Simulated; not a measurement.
Spinel CdAl2O4 was calculated with PBE-D3(BJ) (PAW).

Numerical settings: plane-wave cutoff 520 eV, 8×8×8 k mesh, Fermi–Dirac smearing 0.01 eV, scalar-relativistic PAW data made under PBE.

Pressure at four volumes; x = ln(V/10.621 Å³). One pressure is withheld.

| V (Å³/atom) | x | P (GPa) |
|---|---|---|
| 10.196 | -0.0408 | 8.05 |
| 10.621 | 0.0000 | -0.01 |
| 10.834 | 0.0199 | -3.44 |
| 11.046 | 0.0392 | ? |

**Question.** Pass a parabola P(x) through the three rows shown, estimate the bulk modulus and its pressure derivative near zero pressure, and predict the withheld pressure.

**Answer.** Slopes between the rows: (-0.01 − (8.05))/(0.0000 − (-0.0408)) = -197.55 and (-3.44 − (-0.01))/(0.0199 − (0.0000)) = -172.36 GPa. Their difference over the span 0.0607 is c = 25.19/0.0607 = 415.0 GPa, so P(x) = 8.05 + (-197.55)(x − (-0.0408)) + 415.0 (x − (-0.0408))(x − (0.0000)). At the middle row B = −dP/dx = −[-197.55 + 415.0 × 0.0408] = 180.6 GPa, and B′ = dB/dP = 2c/B = 4.6. At x = 0.0392 the parabola gives -6.45 GPa; the run gives -6.53 GPa. The Birch–Murnaghan fit to the energies at all volumes has B0 = 181 GPa and B′ = 4.3.

The program is a quantum-chemistry and plane-wave code.
